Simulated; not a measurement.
Input:

```xyz
2
Lattice="4.0134 0.0000 0.0000 0.0000 4.0134 0.0000 2.0067 2.0067 2.8379" Properties=species:S:1:pos:R:3 pbc="T T T"
Al     0.0000     0.0000     0.0000
As     2.0067     4.0134     1.4189
```

Space group of this cell: F-43m, zinc blende. The cell is taken as given.

The current runs along the normal of the first two printed vectors, the (001) plane. All runs by the program, plane waves and PAW, without spin-orbit coupling; the base is r2SCAN.

```
run                                                      mean pressure (GPa)  gap (eV)  mid-gap κ (1/Å)
-------------------------------------------------------  -------------------  --------  ---------------
base                                                                     0.1      1.81            0.145
all lengths scaled by 0.98                                               5.3      1.72            0.158
all lengths scaled by 1.02                                              -3.9      1.90            0.127
lengths across the current scaled by 0.98, ions clamped                  3.4       ___            0.158
lengths across the current scaled by 1.02, ions clamped                 -2.7       ___              ___
lengths along the current scaled by 0.97, ions clamped                   2.5       ___              ___
lengths along the current scaled by 1.03, ions clamped                  -2.1      1.75            0.141
```

### Question
What belongs in the gaps?

### Answer

- lengths across the current scaled by 0.98, ions clamped, gap (eV): 1.68
- lengths across the current scaled by 1.02, ions clamped, gap (eV): 1.74
- lengths across the current scaled by 1.02, ions clamped, mid-gap κ (1/Å): 0.131
- lengths along the current scaled by 0.97, ions clamped, gap (eV): 1.56
- lengths along the current scaled by 0.97, ions clamped, mid-gap κ (1/Å): 0.146
